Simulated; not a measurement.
Consider the energy of one form of HfO2 over another. The value is E(A) − E(B), in meV per atom.

A: HfO2 (P4₂/nmc), 6 atoms in the cell, k-point mesh 10×10×8 on the run's own vectors.
HfO$_{2}$ is taken in the tetragonal space group P4₂/nmc, origin choice 1 (No. 137), Pearson symbol tP6. Lattice parameters: a = b = 3.605 Å, c = 5.265 Å, α = β = γ = 90.00°. Hf on 2a sees 4 O at 2.070 Å and 4 O at 2.420 Å. O on 4d has 2 Hf at 2.070 Å and 2 Hf at 2.420 Å (tetrahedral). (Neighbours: up to the widest gap in distance over summed covalent radii, below 1.35, at either atom; cation-cation and far metal-metal contacts left out.)

B: HfO2 (P2₁/c), 12 atoms in the cell, k-point mesh 8×8×8 on the run's own vectors.
```
HfO2
1.0
    5.16189     0.00000    -0.00526
    0.00000     5.21221     0.00000
   -0.89318     0.00000     5.27783
Hf O
4 8
Cartesian
  0.79062   2.38262   3.73731
  3.47809   2.82959   1.53527
  3.03150   4.98872   4.17418
  1.23721   0.22348   1.09839
  1.44630   3.87174   5.15218
  2.82241   1.34047   0.12039
  2.37582   1.26564   2.75931
  1.89289   3.94657   2.51327
  0.03499   1.71242   1.83913
  4.23372   3.49979   3.43345
  4.68031   4.31852   0.79454
 -0.41160   0.89369   4.47804
```

Computed with an electronic-structure code (plane waves, PAW), its PAW set soft_1, cutoff 420 eV, 500 eV for r2SCAN. The structures are at rest with PBE; other levels are single points on them. HSE06 runs on coarser k-point meshes, mended by the PBE difference between the two meshes. Neutral cells; Fermi-Dirac smearing of at most 0.05 eV in the solids, energies taken to zero width. The lattices are those relaxed with PBE, so at other levels the solids can be strained, which adds to the spread. A dispersion term (D3(BJ), or D4 for r2SCAN) was computed beside these levels and is taken off wherever the name lacks it. Space groups of crystals are read within 0.01 Å. Nuclei at rest; no vibrational terms. The structures are the rest points that the relaxations reached, not proven lowest. Spin-orbit coupling is left out. No phonons were computed, so the higher form may be unstable once its symmetry is let go.

Problem. What value does HSE06 give?

Solution. 51 meV/atom for A less B, so HfO2 (P2₁/c) (B) lies lower.

Problem. What do the other levels give, and how wide is the spread?

Solution. 
```
Method  value (meV/atom)  less HSE06
------  ----------------  ----------
r2SCAN                48          -3
```

The levels shown span 3 meV/atom, from r2SCAN (48) to HSE06 (51).

The program is a first-principles code.
